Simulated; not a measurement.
The parent structure is ZnSnP₂ in the chalcopyrite structure (space group I-42d, No. 122; a = 5.7023 Å, c = 11.4355 Å). Axes: x, y, z lie along a, b, c of the conventional cell.

Calculations: PBE, PAW, 420 eV (no spin-orbit coupling).

One thing is altered: uniaxial strain ε_zz = −5.79 %, all other strain components held at zero; the atoms relax in the strained cell.

Problem. Predict the stress tensor and what it implies for the stiffness.

Solution. Stress of the strained cell less that of the base (GPa, compression positive):
```
   3.44    0.00    0.00
   0.00    3.44    0.00
   0.00    0.00    6.28
```

Then −Δσ_ii/ε with ε = -0.0579 gives secant stiffness values (nonlinear terms included at this strain): C33 ≈ 108 GPa, C13 ≈ 59 GPa and C23 ≈ 59 GPa.

As a check, the harmonic strain energy −½ V₀ Δσ:ε is 26 meV/atom; the computed energy rise is 26 meV/atom.

Whether these cells are dynamically stable was not tested.
